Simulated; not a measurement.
PbI2 on PbI2 (PbI2 octahedral (1T); facing atoms over hollows or bridges), space group P-3m1.

The geometry comes from a PBE+D3(BJ) relaxation.

```yaml
crystal:
  lattice:
    - [4.55003, 0.00000, 0.00000]
    - [-2.27502, 3.94044, 0.00000]
    - [0.00000, 0.00000, 28.58000]
  atoms:
    - { symbol: I, position: [0.66667, 0.33333, 0.30945] }
    - { symbol: Pb, position: [0.00000, 0.00000, 0.37602] }
    - { symbol: I, position: [0.33333, 0.66667, 0.44237] }
    - { symbol: I, position: [0.00000, 0.00000, 0.55762] }
    - { symbol: Pb, position: [0.33333, 0.66667, 0.62398] }
    - { symbol: I, position: [0.66667, 0.33333, 0.69055] }
```

Level of theory: HSE06 (plane waves to 420 eV, PAW). Spin–orbit coupling is left out; with elements this heavy it can move edges by tenths of an eV. Its k-point mesh 6×6×1, Fermi–Dirac width 0.01 eV. HSE06 ran on meshes of its own (6×6×1); its edges and gaps are taken over the mesh and over extra points off it, mostly where PBE has its edges. A dipole correction is on.

Question: List the levels next to the gap at (0.000, 0.111, 0.000) of this cell's own (folded) zone, from the top of the valence band (the table ends after a fixed count of bands, which can cut a degenerate set).

Answer: 
| band | E − E_v (eV) |
|---|---|
| v4 | -0.809 |
| v3 | -0.705 |
| v2 | -0.234 |
| v1 | 0.000 |
| c1 | 3.524 |
| c2 | 3.603 |
| c3 | 4.047 |
| c4 | 4.207 |
